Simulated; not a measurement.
Consider PtS2 in the CdI2 type structure (space group P-3m1, No. 164; a = 3.5595 Å, c = 4.3825 Å; layered; relaxed with 0.1 eV smearing). Axes: x lies along a and z along c of the hexagonal cell.

Calculations: PBEsol-D3(BJ)/PAW, spin-orbit coupling left out. At this level the layers sit much closer together than in real PtS2 and the cell is metallic, whereas the real crystal is a semiconductor. The stresses and stiffness are those of this compressed state.

Modification: every lattice vector is stretched by 2.00 %; the atoms relax in the strained cell.

Question: Predict the stress tensor and what it implies for the stiffness.

Answer: Stress of the strained cell less that of the base (GPa, compression positive):
```
   -6.9     0.0     0.0
    0.0    -6.9     0.0
    0.0     0.0    -2.8
```

Then B = −ΔP/(ΔV/V₀) with ΔV/V₀ = 0.0612 gives secant stiffness values (nonlinear terms included at this strain): B (at held cell shape, above the free-shape value) ≈ 90 GPa.

As a check, the harmonic strain energy −½ V₀ Δσ:ε is 16 meV/atom; the computed energy rise is 18 meV/atom.

Whether these cells are dynamically stable was not tested. All final runs are without spin polarisation.
